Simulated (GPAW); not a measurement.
GPAW is run on WSeS (P3m1, 6 atoms in the cell: a bilayer of one WS2 and one WSe2 layer, with vacuum along c), and the run fails. The aim is a self-consistent single point with DFT LDA (Perdew-Wang 92), plane waves, GPAW PAW datasets LDA (gpaw-data 1.0.1).

Cell that was meant: a = 3.2089 Å, b = 3.2089 Å, c = 22.5001 Å, α = 90.00°, β = 90.00°, γ = 120.00°.

Part of the input:

```python
            xc='LDA',
            kpts={'size': (6, 6, 1), 'gamma': True},
            occupations={'name': 'fermi-dirac', 'width': 0.02},
            nbands=24,
            convergence={'forces': 0.001},
            symmetry={'symmorphic': False, 'tolerance': 0.0005},
            maxiter=100,
            txt='-')
```

Output, abridged:

```
Input parameters:
  convergence: {forces: 0.001}
  kpts: {gamma: True,
         size: (6, 6, 1)}
  maxiter: 100
  mode: {ecut: 550,
         name: pw}
  nbands: 24
  occupations: {name: fermi-dirac,
                width: 0.02}
  symmetry: {symmorphic: False,
             tolerance: 0.0005}

species:
  W:
    name: Tungsten
    Z: 74.0
    valence: 14
    core: 60
    charge: 0.0
    file: W.LDA.gz

    # Using partial waves for W as LCAO basis

  Se:
    name: Selenium
    Z: 34.0
    valence: 6
    core: 28
    charge: 0.0
    file: Se.LDA.gz

    # Using partial waves for Se as LCAO basis

  S:
    name: Sulfur
    Z: 16.0
    valence: 6
    core: 10
    charge: 0.0
    file: S.LDA.gz

    # Using partial waves for S as LCAO basis

Reference energy: -1030715.727595  # eV

Spin-paired calculation

Traceback (most recent call last):
   [... frames left out ...]
ValueError: Too few bands!  Electrons: 52.000000, bands: 24
```

**Question.** From the messages shown, name the fault and mend the input.

**Answer.** The fault is too few bands; here the program stops on it instead of giving results. To fix it, raise the band count or leave it to the default. The program stopped before any SCF iteration.

An input that runs soundly differs in these lines (not the only fix; some lines may just follow from the change or write a value another way):
```diff
-            nbands=24,
-            convergence={'forces': 0.001},
+            nbands=-6,
+            convergence={'forces': 0.001, 'bands': -4},
```

With that input, the run converged in 35 iterations: free energy E − TS (from the program's reference atoms) -47.6827 eV; top of the valence band (on the code's own zero) 2.39 eV; gap on the k-point mesh 0.87 eV; largest force (vector length) 0.291 eV/Å (DFT LDA (Perdew-Wang 92), plane waves, GPAW PAW datasets LDA (gpaw-data 1.0.1)).

On the sound input: the starting cell comes from a database of computed structures (which also holds hypothetical and non-ambient phases and stackings), without a prior relaxation at this level. Its lattice was rescaled by a random factor within 2.5 % of one. Spin-orbit coupling is off.
